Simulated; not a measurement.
# A computed series for MgSe: response to strain

Consider MgSe in the rock salt structure (space group Fm-3m, No. 225).

```
CELL_PARAMETERS angstrom
      0.00000     2.73618     2.73618
      2.73618     0.00000     2.73618
      2.73618     2.73618     0.00000
ATOMIC_POSITIONS crystal
  Mg 0.00000 0.00000 0.00000
  Se 0.50000 0.50000 0.50000
```

Cartesian axes are those of the cell as printed.

Strains are applied to the cell and any free atomic positions relax.

Calculations: r2SCAN (PAW; 500 eV plane waves; no spin-orbit coupling).

Notes on the quantities. energy relative to the base: free energy F.

```csv
case,band gap,smallest direct gap,energy relative to the base
base,2.48 eV,3.44 eV,0 meV/atom
tensor shear ε_xy = +0.29 %,2.45 eV,3.41 eV,+0.1 meV/atom
tensor shear ε_xy = +1.43 %,2.31 eV,3.28 eV,+2.5 meV/atom
tensor shear ε_xy = +0.57 %,2.42 eV,3.38 eV,+0.4 meV/atom
tensor shear ε_xy = +1.14 %,2.35 eV,3.32 eV,+1.6 meV/atom
tensor shear ε_xy = +1.71 %,2.27 eV,3.25 eV,+3.6 meV/atom
tensor shear ε_xy = +2.00 %,[?],[?],[?]
tensor shear ε_xy = +0.86 %,2.38 eV,3.35 eV,+0.9 meV/atom
```

### Question
Complete the table.

### Answer

- tensor shear ε_xy = +2.00 %, band gap: 2.23 eV
- tensor shear ε_xy = +2.00 %, smallest direct gap: 3.21 eV
- tensor shear ε_xy = +2.00 %, energy relative to the base: +5.0 meV/atom

No phonon test of stability was made.
